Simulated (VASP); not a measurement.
**HfN: shear stress against shear**

HfN (rock salt, Fm-3m, 11.318 Å³/atom and stress up to 0.17 GPa in the relaxed cell, cube axes along x, y and z) under an engineering shear γ in the xy plane. PBEsol in VASP (plane waves, PAW), 600 eV, 18×18×18 Γ-centred mesh, Methfessel-Paxton smearing 0.10 eV; ions are relaxed, or left where forces stay under 0.02 eV/Å, within the symmetry of each cell. Stress is positive for a compressed cell.

Here s stands for strain and y for shear stress.

```
strain (%)  shear stress (GPa)
----------  ------------------
0.00                      0.00
0.50                     -0.60
1.00                     -1.22
1.50                     -1.88
3.00                         ?
```

Q: Using a straight line, estimate the missing y at s = 3.00 from the other rows, showing the fit.

A: Means: s 0.75000, y -0.925. About the means, the sum of products is -1.5650 and the sum of squares of s is 1.2500; the slope is their ratio. Least squares gives y = 0.014 - 1.2520·s. Residuals (row less fit): -0.014, 0.012, 0.018, -0.016; standard error 0.021 (degrees of freedom: 2). With its sign reversed and the strain taken as a fraction instead of in %, the slope is an estimate of the elastic constant C44. At the withheld row, y = 0.014 - 1.2520 × 3.0 = -3.742 GPa. The calculation gives -3.80 GPa, 0.058 GPa below the prediction (1.5 % of the range of y in the table). The row lies outside the fitted rows, so this is an extrapolation. From the scatter of the fitted rows alone, a prediction at this place has a standard error of 0.049 GPa, so the miss is 1.2 times that.

A polynomial of degree 3 through the 6 other runs of the series gives -3.81 there, so most of the miss is curvature that the fit leaves out. In a metal these values are sensitive to mesh and smearing; energies are taken to zero smearing, stresses follow the free energy. For HfN: the electron count is odd and the run is not spin-polarised, which forces a metal. Rows are the converged runs of the series near zero and its far end; series whose fitted rows scatter by over a few per cent of the range, as at a crossing or softening among them, aren't shown in this form, nor equations of state whose B0' disagrees with the runs' pressures. Most that stay on the fit to the last digits aren't either.
